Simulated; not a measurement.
```xyz
40
Lattice="4.0051 0.0000 0.0000 0.0000 4.0051 0.0000 0.0000 0.0000 62.2006" Properties=species:S:1:pos:R:3 pbc="T T T"
Be     0.0000     0.0000    -0.3493
Te     2.0026     0.0000     1.0705
Be     2.0026     2.0026     2.4879
Te     0.0000     2.0026     3.8705
Cd     0.0000     0.0000     5.8304
S      2.0026     0.0000     7.4035
Cd     2.0026     2.0026     8.9785
S      0.0000     2.0026    10.5470
Cd     0.0000     0.0000    12.1183
S      2.0026     0.0000    13.6865
Cd     2.0026     2.0026    15.2574
S      0.0000     2.0026    16.8257
Cd     0.0000     0.0000    18.3964
S      2.0026     0.0000    19.9648
Cd     2.0026     2.0026    21.5353
S      0.0000     2.0026    23.1038
Cd     0.0000     0.0000    24.6742
S      2.0026     0.0000    26.2429
Cd     2.0026     2.0026    27.8133
S      0.0000     2.0026    29.3822
Cd     0.0000     0.0000    30.9527
S      2.0026     0.0000    32.5220
Cd     2.0026     2.0026    34.0926
S      0.0000     2.0026    35.6623
Cd     0.0000     0.0000    37.2331
S      2.0026     0.0000    38.8033
Cd     2.0026     2.0026    40.3742
S      0.0000     2.0026    41.9449
Cd     0.0000     0.0000    43.5160
S      2.0026     0.0000    45.0871
Cd     2.0026     2.0026    46.6584
S      0.0000     2.0026    48.2299
Cd     0.0000     0.0000    49.8012
S      2.0026     0.0000    51.3729
Cd     2.0026     2.0026    52.9440
S      0.0000     2.0026    54.5159
Cd     0.0000     0.0000    56.0867
S      2.0026     0.0000    57.6583
Cd     2.0026     2.0026    59.2289
S      0.0000     2.0026    60.8229
```

Method: PBE (plane waves to 420 eV, PAW). Scalar-relativistic, without spin–orbit coupling; with elements this heavy it can move edges by tenths of an eV. Its k-point mesh 6×6×1, Fermi–Dirac width 0.01 eV.

### Question
This cell holds two materials in layers. Name them, and give its gap.

### Answer
A (001) superlattice of 2 double layers of BeTe and 18 of CdS (both in the zinc blende type), in-plane lattice that of BeTe; the cell holds Be2Te2Cd18S18; its two interfaces are unlike, and offsets are their mean (CdS held in this type, which need not be the stable form).
The strain of bulk CdS held on this lattice, in plane and along the normal is -4.41 %, then +5.99 % and the PBE gap of the superlattice over the mesh and listed points off it is 0.06 eV.
